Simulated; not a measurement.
Band offset of BeTe/ZnSe (111) on ZnSe by the potential line-up, from a (111) superlattice of 4 double layers of BeTe and 5 of ZnSe (both in the zinc blende type), in-plane lattice that of ZnSe; the cell holds Be4Te4Zn5Se5. Offsets are the edge of ZnSe less that of BeTe.

Levels used, each named beside its values: PBE (plane waves to 420 eV, PAW); r2SCAN (plane waves to 500 eV, PAW); HSE06 (plane waves to 420 eV, PAW); HSE06 with spin-orbit coupling (plane waves to 420 eV, PAW). Geometries and values that name no level are of the first. Values not marked SOC have no spin–orbit coupling. Its k-point mesh 9×9×1, Fermi–Dirac width 0.01 eV. HSE06 ran on meshes of its own (6×6×1, 6×6×2); its edges and gaps are taken over the mesh and over extra points off it, mostly where PBE has its edges.

| quantity (eV) | BeTe | ZnSe |
|---|---|---|
| valence edge over the bulk's mean potential (HSE06) | 0.430 | 0.734 |
| conduction edge over the same (HSE06) | 3.084 | 2.990 |

In the superlattice the mean electrostatic potential energy in ZnSe lies -1.007 eV against that in BeTe (PBE).

### Question
Work out the offsets and the type of alignment.

### Answer
Valence: 0.734 − (0.430) + (-1.007) = -0.70 eV. Conduction: 2.990 − (3.084) + (-1.007) = -1.10 eV. The junction is type II (staggered).
